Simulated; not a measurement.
Mo on the Si site in 6H silicon carbide: one set of geometries, relaxed with PBE, evaluated (PAW, plane waves to 420 eV, 500 eV under r2SCAN) with PBE, r2SCAN.

Set-up: 144-site cell; 2×2×1 shifted k-points; start: the Si(k) site; charged states image-corrected; energies good to tenths of an eV; flagged in the runs: a host whose relaxation on this sampling wasn't shown to rest.

```
quantity                                                PBE  r2SCAN
-----------------------------------------------------  ----  ------
host gap (eV)                                          2.01    2.37
ε(+2/+1) above the VBM (eV)                            0.35    0.33
ε(+1/0) above the VBM (eV)                             0.91    0.88
largest moment on one atom at charge +1 (μB)           0.45    0.49
neutral formation energy against bcc Mo, silicon (eV)  3.90    3.67
largest moment on one atom at charge 0 (μB)            0.90    0.96
```

PBE narrows the gap by 0.36 eV against r2SCAN, the highest level run, and the two functionals' levels above the valence-band maximum agree within the accuracy of these runs.

The program is an electronic-structure code.
